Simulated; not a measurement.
A 193-atom cell of H interstitial started on N in wurtzite AlN, charge −1, off equilibrium (a step of a relaxation). All values below come from PBE, PAW (plane waves to 420 eV). Γ-point k-points, no spin polarisation. The relaxation began from the geometry relaxed at the charge before, with small random moves. Other starts of this defect can end lower.

```
193
Lattice="12.521 0.000 0.000 0.000 10.844 0.000 0.000 0.000 15.054" Properties=species:S:1:pos:R:3 pbc="T T T"
Al    -0.021     1.820     4.982
Al    -0.021     3.631     2.478
Al     1.582     0.930     2.483
Al     1.571     4.522     5.014
N      0.035     1.835     1.933
N      0.023     3.597     4.417
N      1.593     0.934     4.422
N      1.563     4.524     1.909
Al    -0.002     1.818    10.022
Al     0.004     3.622     7.519
Al     1.565     0.904     7.514
Al     1.569     4.521    10.030
N      0.000     1.811     6.919
N     -0.005     3.619     9.432
N      1.569     0.912     9.427
N      1.566     4.520     6.919
Al    -0.027     1.790    15.019
Al    -0.002     3.611    12.535
Al     1.573     0.907    12.518
Al     1.568     4.518    15.048
N      0.000     1.817    11.932
N     -0.009     3.575    14.466
N      1.613     0.935    14.449
N      1.562     4.525    11.942
Al    -0.004     7.235     5.012
Al    -0.034     9.032     2.501
Al     1.567     6.333     2.495
Al     1.572     9.943     5.009
N      0.004     7.235     1.908
N      0.013     9.037     4.455
N      1.567     6.327     4.412
N      1.555     9.942     1.955
Al     0.004     7.228    10.020
Al     0.000     9.035     7.518
Al     1.565     6.327     7.524
Al     1.562     9.944    10.025
N     -0.003     7.236     6.924
N      0.003     9.044     9.431
N      1.569     6.328     9.437
N      1.564     9.940     6.921
Al     0.004     7.219    15.045
Al    -0.001     9.040    12.523
Al     1.563     6.331    12.532
Al     1.555     9.924    15.058
N     -0.003     7.223    11.937
N      0.032     8.997    14.435
N      1.562     6.322    14.449
N      1.560     9.946    11.931
Al     3.136     1.817     5.014
Al     3.129     3.624     2.497
Al     4.698     0.909     2.506
Al     4.694     4.526     5.014
N      3.124     1.816     1.870
N      3.131     3.619     4.420
N      4.691     0.906     4.414
N      4.701     4.521     1.905
Al     3.130     1.813    10.017
Al     3.136     3.619     7.518
Al     4.698     0.912     7.515
Al     4.699     4.527    10.025
N      3.134     1.816     6.928
N      3.136     3.622     9.432
N      4.692     0.911     9.430
N      4.694     4.519     6.923
Al     3.123     1.815    15.075
Al     3.134     3.621    12.530
Al     4.694     0.904    12.534
Al     4.693     4.531    15.046
N      3.136     1.819    11.937
N      3.133     3.618    14.453
N      4.705     0.910    14.451
N      4.692     4.528    11.939
Al     3.135     7.231     5.016
Al     3.149     9.031     2.504
Al     4.699     6.323     2.502
Al     4.698     9.941     5.016
N      3.130     7.229     1.901
N      3.132     9.041     4.415
N      4.697     6.324     4.416
N      4.702     9.948     1.906
Al     3.126     7.237    10.030
Al     3.130     9.041     7.523
Al     4.692     6.327     7.521
Al     4.697     9.950    10.030
N      3.127     7.236     6.922
N      3.133     9.045     9.431
N      4.694     6.336     9.434
N      4.694     9.950     6.923
Al     3.129     7.240    15.048
Al     3.128     9.043    12.544
Al     4.693     6.328    12.541
Al     4.689     9.948    15.047
N      3.126     7.231    11.943
N      3.127     9.044    14.456
N      4.698     6.330    14.451
N      4.691     9.940    11.944
Al     6.262     1.818     5.008
Al     6.264     3.618     2.503
Al     7.826     0.912     2.504
Al     7.824     4.519     5.006
N      6.265     1.814     1.905
N      6.256     3.615     4.416
N      7.828     0.912     4.415
N      7.820     4.521     1.907
Al     6.258     1.816    10.031
Al     6.255     3.622     7.520
Al     7.828     0.905     7.518
Al     7.824     4.526    10.023
N      6.256     1.812     6.926
N      6.262     3.623     9.429
N      7.826     0.906     9.427
N      7.824     4.518     6.923
Al     6.261     1.819    15.042
Al     6.261     3.620    12.531
Al     7.825     0.915    12.535
Al     7.824     4.524    15.041
N      6.256     1.816    11.938
N      6.260     3.627    14.453
N      7.822     0.904    14.450
N      7.828     4.525    11.946
Al     6.259     7.231     5.005
Al     6.255     9.039     2.499
Al     7.825     6.333     2.502
Al     7.826     9.942     5.015
N      6.256     7.236     1.909
N      6.256     9.038     4.411
N      7.820     6.330     4.412
N      7.818     9.947     1.906
Al     6.263     7.239    10.030
Al     6.258     9.045     7.518
Al     7.825     6.336     7.519
Al     7.826     9.940    10.031
N      6.263     7.234     6.929
N      6.256     9.038     9.434
N      7.824     6.333     9.429
N      7.822     9.950     6.926
Al     6.264     7.240    15.047
Al     6.265     9.040    12.537
Al     7.824     6.336    12.541
Al     7.829     9.944    15.039
N      6.260     7.232    11.947
N      6.260     9.039    14.456
N      7.829     6.336    14.447
N      7.830     9.948    11.941
Al     9.384     1.815     5.009
Al     9.387     3.621     2.505
Al    10.982     0.903     2.500
Al    10.954     4.530     5.011
N      9.402     1.834     1.879
N      9.386     3.616     4.418
N     10.927     0.918     4.444
N     10.957     4.523     1.902
Al     9.386     1.816    10.026
Al     9.390     3.619     7.524
Al    10.952     0.912     7.520
Al    10.955     4.518    10.031
N      9.389     1.808     6.924
N      9.392     3.624     9.427
N     10.958     0.911     9.433
N     10.953     4.528     6.922
Al     9.407     1.799    15.059
Al     9.389     3.625    12.534
Al    10.951     0.912    12.514
Al    10.952     4.518    15.048
N      9.386     1.820    11.932
N      9.382     3.619    14.450
N     10.919     0.891    14.410
N     10.961     4.522    11.941
Al     9.386     7.236     5.014
Al     9.377     9.028     2.505
Al    10.958     6.332     2.499
Al    10.950     9.940     5.011
N      9.393     7.232     1.907
N      9.388     9.034     4.419
N     10.955     6.333     4.410
N     10.919     9.962     1.916
Al     9.395     7.235    10.030
Al     9.390     9.040     7.523
Al    10.952     6.328     7.524
Al    10.952     9.948    10.024
N      9.385     7.234     6.926
N      9.388     9.036     9.434
N     10.957     6.325     9.430
N     10.952     9.947     6.921
Al     9.392     7.240    15.048
Al     9.397     9.039    12.540
Al    10.958     6.325    12.540
Al    10.996     9.948    15.016
N      9.396     7.232    11.945
N      9.398     9.044    14.450
N     10.950     6.320    14.450
N     10.957     9.943    11.938
H      0.035     0.007     0.802
```

### Question
Which atoms (counted from 1) feel the largest forces, and how much energy is released by the end of this relaxation?

### Answer

| atom | Fx | Fy | Fz | size (eV/Å) |
|---|---|---|---|---|
| Al17 | 0.62 | -2.64 | 1.25 | 2.98 |
| Al44 | -1.81 | 1.85 | 0.95 | 2.76 |
| Al188 | 1.69 | 0.98 | 1.23 | 2.31 |
| N32 | 1.46 | -0.91 | 0.59 | 1.82 |
| N176 | -0.85 | -1.15 | 0.81 | 1.65 |
| N46 | -0.42 | -1.15 | -1.09 | 1.64 |
Relaxation lowers the energy by 1.25 eV.
